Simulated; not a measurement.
CH4 on the (0001) surface of 4H silicon carbide (H on every top atom; a constructed slab, bottom: 1 H on 1 bottom sites), one in a cell of 33 Å², started at the site 'hollow H-H-H over C at depth 7.2 Å'

Host crystal: 4H silicon carbide, with a band gap (PBE, scalar-relativistic without spin-orbit coupling).

The numbers are results of PBE with D3(BJ) dispersion (plane waves to 420 eV, PAW), not measurements.

Model: 45-atom slab, 10.8 Å thick at the start with caps and adatoms under the adsorbate (thin: gaps and levels are the slab's own), 4x4x1 mesh, Fermi-Dirac 0.01 eV, dipole correction, 20 atoms held, the rest relaxed; start symmetry kept, larger cells not searched; no spin, no spin-orbit, no U. At the end no host atom lies within bonding distance. In D3-corrected PBE it is, or lies within 0.03 eV of, the lowest of the starts that converged.

```
Item                                                                                                                    Value
--------------------------------------------------------------------------------------  -------------------------------------
adsorption energy against CH4(g)                                                                                     -0.12 eV
change of the step from the bottom to the top vacuum level, against the clean slab                                  -0.051 eV
energy released by relaxation                                                                                         0.22 eV
height of the binding atom over the mean of the host atoms within 0.3 Å of the top one                                2.662 Å
nearest host atoms of the binding atom                                                  H at 3.21 Å, H at 3.21 Å, H at 3.21 Å
largest move of a host atom                                                                                            0.04 Å
cost                                                                                              very roughly 5 core-minutes
```

A negative adsorption energy means that the adsorbate is more stable on the surface than in its reference.
